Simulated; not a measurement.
Output of an unnamed-code run (abridged):

```
WARN basis.ecutwfc = 420 eV, the default
WARN dft: RAYON_NUM_THREADS=1 ignored (pool sized by the plan → 1); use --threads N
Pseudopotentials: kind: paw
Pseudopotential: Mn, paw, valence charge 15
Pseudopotential: Ag, paw, valence charge 19
Pseudopotential: O, paw, valence charge 6
Crystal: 4 atoms, lattice volume = 50.521 Å³
Basis set: ecut = 420 eV, 989 PW (Γ), exchange–correlation on 48×48×90 points (8 copies of the dense FFT grid, shifted against one another)
Bands: 30, of which v1, the nominal top of the filled ones, is band 23 counted from 1 (22 counted from 0)
Symmetry: 4 space group operations
Space group: C2/m (ITA 12), of the structure as read, at distance tolerance 3.7e-5 Å
Magnetic group: BNS 12.58 (UNI 65), of the structure as read, at distance tolerance 3.7e-5 Å
k-points: 44 of 147
PAW frozen core: Mn, regenerated for the run's functional, and the local potential with it
PAW frozen core: Ag, regenerated for the run's functional, and the local potential with it
PAW frozen core: O, regenerated for the run's functional, and the local potential with it
Initial density: superposition of atomic densities (chi_scale 0.1, normalization cell, long waves kept (reshape's long-wave potential 0.44 eV rms))
Starting moments: Σ|m| = 4 μB on 1 of 4 sites
Initial wavefunctions: pseudopotential atomic-orbital guess
Eigensolver: davidson
Functional: x = pbesol(κ = 0.804, μ = 0.12345679012345678), c = pbesol(β = 0.046)
SCF iter   1: F=—  HF=-12512.042234 eV  |F-HF|=—  |Δ(HF+E_count)|=         —  Δρ=5.76e-2 (↑5.76e-2 ↓4.72e-2)  dr2=3.86e0  dr2_m=1.76e-1  M=3.882 μB ∫|m|=3.948 μB  β_m=0.30  ethr=3.10e-3  ⟨swp⟩=5.7  Hψ=9292  notcnv=0
Mixer restart at iter 1: flushing history
all-band conjugate gradients solve this SCF's bands
preconditioner: auto → Kerker (q_TF=auto, 2.686 Å⁻¹)
spin=Collinear: Kerker preconditioning applied to the charge; magnetization (m = ρ↑ − ρ↓) channel mixes plain (no charge-response kernel on spin).
SCF iter   2: F=—  HF=-12511.973625 eV  |F-HF|=—  |Δ(HF+E_count)|=   6.86e-2  Δρ=3.00e-2 (↑3.00e-2 ↓2.30e-2)  dr2=8.52e-1  dr2_m=9.36e-2  M=3.925 μB ∫|m|=3.979 μB  β_m=0.42  ethr=3.10e-3  ⟨swp⟩=2.1  Hψ=4258  notcnv=0  defer=73
SCF iter   3: F=—  HF=-12512.001729 eV  |F-HF|=—  |Δ(HF+E_count)|=   2.81e-2  Δρ=1.29e-2 (↑1.29e-2 ↓9.37e-3)  dr2=1.61e-1  dr2_m=1.95e-2  M=3.959 μB ∫|m|=4.004 μB  β_m=0.64  ethr=1.85e-3  ⟨swp⟩=2.2  Hψ=3833  notcnv=0  defer=71
SCF iter   4: F=—  HF=-12511.985935 eV  |F-HF|=—  |Δ(HF+E_count)|=   1.58e-2  Δρ=5.85e-3 (↑5.85e-3 ↓2.66e-3)  dr2=2.70e-2  dr2_m=2.44e-3  M=3.959 μB ∫|m|=3.999 μB  β_m=0.67  ethr=3.51e-4  ⟨swp⟩=2.8  Hψ=5466  notcnv=0  defer=76
SCF iter   5: F=—  HF=-12511.989849 eV  |F-HF|=—  |Δ(HF+E_count)|=   3.91e-3  Δρ=2.15e-3 (↑2.15e-3 ↓1.62e-3)  dr2=1.03e-2  dr2_m=1.03e-4  M=3.963 μB ∫|m|=4.003 μB  β_m=0.84  ethr=5.88e-5  ⟨swp⟩=2.1  Hψ=3748  notcnv=0  defer=75
SCF iter   6: F=—  HF=-12511.990977 eV  |F-HF|=—  |Δ(HF+E_count)|=   1.13e-3  Δρ=6.76e-4 (↑5.98e-4 ↓6.76e-4)  dr2=3.36e-3  dr2_m=7.17e-6  M=3.964 μB ∫|m|=4.003 μB  β_m=0.92  ethr=2.23e-5  ⟨swp⟩=2.9  Hψ=4559  notcnv=0  defer=75
SCF iter   7: F=—  HF=-12511.990630 eV  |F-HF|=—  |Δ(HF+E_count)|=   3.47e-4  Δρ=4.29e-4 (↑3.90e-4 ↓4.29e-4)  dr2=5.45e-4  dr2_m=2.02e-6  M=3.966 μB ∫|m|=4.006 μB  β_m=0.96  ethr=7.31e-6  ⟨swp⟩=1.5  Hψ=2799  notcnv=0  defer=75
SCF iter   8: F=—  HF=-12511.990597 eV  |F-HF|=—  |Δ(HF+E_count)|=   3.32e-5  Δρ=2.20e-4 (↑2.19e-4 ↓2.20e-4)  dr2=1.01e-4  dr2_m=3.18e-7  M=3.967 μB ∫|m|=4.007 μB  β_m=0.82  ethr=1.18e-6  ⟨swp⟩=2.2  Hψ=3997  notcnv=0  defer=75
SCF iter   9: F=—  HF=-12511.990569 eV  |F-HF|=—  |Δ(HF+E_count)|=   2.82e-5  Δρ=1.01e-4 (↑1.01e-4 ↓3.98e-5)  dr2=1.22e-5  dr2_m=1.01e-6  M=3.967 μB ∫|m|=4.007 μB  β_m=0.91  ethr=2.21e-7  ⟨swp⟩=2.0  Hψ=4481  notcnv=0  defer=75
SCF iter  10: F=—  HF=-12511.990717 eV  |F-HF|=—  |Δ(HF+E_count)|=   1.49e-4  Δρ=3.54e-5 (↑3.54e-5 ↓2.42e-5)  dr2=3.39e-6  dr2_m=3.23e-8  M=3.967 μB ∫|m|=4.007 μB  β_m=0.96  ethr=2.65e-8  ⟨swp⟩=2.1  Hψ=3387  notcnv=0  defer=75
SCF iter  11: F=—  HF=-12511.990717 eV  |F-HF|=—  |Δ(HF+E_count)|=   1.31e-7  Δρ=7.99e-6 (↑5.64e-6 ↓7.99e-6)  dr2=1.20e-7  dr2_m=2.42e-9  M=3.968 μB ∫|m|=4.007 μB  β_m=0.98  ethr=7.38e-9  ⟨swp⟩=1.8  Hψ=3103  notcnv=0  defer=75
SCF iter  12: F=-12511.990717 eV  HF=-12511.990717 eV  |F-HF|=9.60e-9  |Δ(HF+E_count)|=   3.26e-8  Δρ=3.24e-6 (↑3.24e-6 ↓3.01e-6)  dr2=1.83e-8  dr2_m=8.14e-11  M=3.968 μB ∫|m|=4.007 μB  ethr=2.17e-10  ⟨swp⟩=4.7  Hψ=9416  notcnv=0
SCF 1 converged in 12 iterations: F = -12511.990717 eV  dr2 = 1.83e-8
SCF converged after 12 iterations
Magnetization: 3.9676 μB (24.9838 up, 21.0162 down)
Absolute magnetization: 4.0112 μB (∫|ρ↑−ρ↓|, with the PAW one-centre terms)
Spin contamination: 0.0454 ħ² per cell (⟨S²⟩ above its minimum at these occupations)
Per-site moments (μB) at R_I (Å): [(3.183477276714101, 0.8016422526676894), (0.01542919000355202, 0.8641950024993272), (0.0663040630847855, 0.8016422526676895), (0.06630406308478567, 0.8016422526676894)]
Free energy (F): -12511.990717 eV
Harris-Foulkes:  -12511.990717 eV  (|F-HF|=9.60e-9)
Internal energy: -12511.987077 eV  (E = F + TS)
E sigma→0 (E₀):  -12511.988897 eV
Entropy (-TS):   -0.003640 eV (-0.910 meV/atom)
Fermi energy:    12.040202 eV
--- Per-component energies (eV) ---
  E_band       = -604.446512
  E_kinetic    = 1114.421253
  E_local      = -5459.268839  (includes V_loc(G=0)·N_el)
  E_nonlocal   = 599.054371
  E_hartree    = 2294.269356
  E_xc         = -404.566184
  E_vxc        = -517.135734  (∫ρ·V_xc dr)
  E_paw        = -5497.166535  (= ΣΔE_a)
  E_vpaw       = -930.059398  (= ΣTr[D̂ρ^β])
  E_aug_tail   = 0.002021  (compensation charges beyond the density's cutoff)
  E_ewald      = -5159.295485
  E_core_change = 0.562967  (= ΣΔE_core)
  E_smearing   = -0.003640  (= −TS)
  E_closure    = 0.000000  (closes the sum)
  Σ components = -12511.990717   (vs F -12511.990717, Δ=0.00e0)
--- Forces (eV/Å), atoms counted from 1 ---
  atom   1  Mn     0.00000000     0.00000000     0.00000000
  atom   2  Ag     0.00000000     0.00000000    -0.00000000
  atom   3  O     -0.08406328    -0.00000000     0.18422046
  atom   4  O      0.08406328     0.00000000    -0.18422046
  max |Σ_I F_I| component: 0.00e0 eV/Å
--- Stress (GPa, compression-positive) ---
       -3.518834       0.000000       0.439158
        0.000000      -5.024288       0.000000
        0.439159       0.000000      -4.976763
  P = ⅓ Tr σ = -4.5066 GPa (-45.066 kbar)
  The stress holds the Pulay correction. Without it, at fixed plane waves, as pw.x and ABINIT print it: P = -4.9538 GPa
--- Band table (eV; the first three rows and the last of 88) ---
  k-point 0 ↑: bands = ["-79.8784", "-69.8438", "-43.4321", "-43.3314", "-43.3225", "-38.7682", "-38.7253", "-38.5099", "-8.1050", "-6.6727", "3.7080", "5.6328", "5.7027", "6.2436", "7.2351", "7.8475", "7.9098", "8.1854", "8.3592", "8.9349", [...]
  k-point 1 ↑: bands = ["-79.8785", "-69.8438", "-43.4321", "-43.3314", "-43.3225", "-38.7682", "-38.7253", "-38.5099", "-8.0257", "-6.7933", "4.3335", "5.7091", "5.7985", "6.1915", "6.6054", "7.2317", "7.7430", "7.8231", "7.8683", "8.9929", [...]
  k-point 2 ↑: bands = ["-79.8772", "-69.8420", "-43.4304", "-43.3473", "-43.3254", "-38.7663", "-38.7438", "-38.5122", "-7.9161", "-6.6866", "3.9500", "5.3672", "5.8397", "6.5714", "7.3449", "7.7119", "7.8162", "8.0057", "8.1643", "8.2187", [...]
  k-point 43 ↓: bands = ["-79.8638", "-65.8415", "-43.4120", "-43.3535", "-43.3467", "-35.0378", "-35.0377", "-34.2528", "-6.9069", "-6.6891", "4.9953", "5.3774", "6.2755", "6.6932", "6.8441", "7.1965", "7.4817", "8.4128", "8.7284", "8.9120", [...]
```

The structure:

```
CELL_PARAMETERS angstrom
      2.78319    -1.45639     0.00000
      2.78319     1.45639     0.00000
     -1.31685     0.00000     6.23195
ATOMIC_POSITIONS crystal
  Mn 0.50000 0.50000 0.50000
  Ag 0.00000 0.00000 0.00000
  O  0.10099 0.10099 0.33562
  O  0.89901 0.89901 0.66438
```
Moments meant for the start (each program seeds them in its own way; μB, in the order of the atoms Mn Ag O O): 4.0 0.0 0.0 0.0.

Question: Write an input that gives this output.

Answer: Other spellings and defaults could give the same log, and not every line can be read from it. The input that was run (DFT, PBEsol, plane waves, PAW files made with PBE):

Unnamed-code input:
```yaml
crystal:
  lattice:
    - [2.78319400, -1.45638500, 0.00000000]
    - [2.78319400, 1.45638500, 0.00000000]
    - [-1.31684500, 0.00000000, 6.23195200]
  atoms:
    - { symbol: Mn, position: [0.50000000, 0.50000000, 0.50000000], spin: 4.0 }
    - { symbol: Ag, position: [0.00000000, 0.00000000, 0.00000000] }
    - { symbol: O, position: [0.10099000, 0.10099000, 0.33562000] }
    - { symbol: O, position: [0.89901000, 0.89901000, 0.66438000] }
kpoints:
  mp_grid: { grid: [7, 7, 3] }
hamiltonian:
  xc: pbesol
  pseudopotentials: { paw: { folder: ./paw }, kind: paw }
magnetization:
  spin_polarized: true
scf:
  occupations: { method: fermi_dirac, width: 0.05 }
output:
  forces: true
  eigenvalues: true
  stress: true
```

The starting cell comes from a database of computed structures (which also holds hypothetical and non-ambient phases and stackings), without a prior relaxation at this level. Its lattice was rescaled by a random factor within 2.5 % of one. With one magnetic atom in the cell only a parallel order is possible. With a pressure of about -5 GPa the cell is away from its equilibrium volume at this level. The unnamed code's pressure includes its estimate of the finite-basis (Pulay) stress.

The unnamed code is a program for electronic structure.
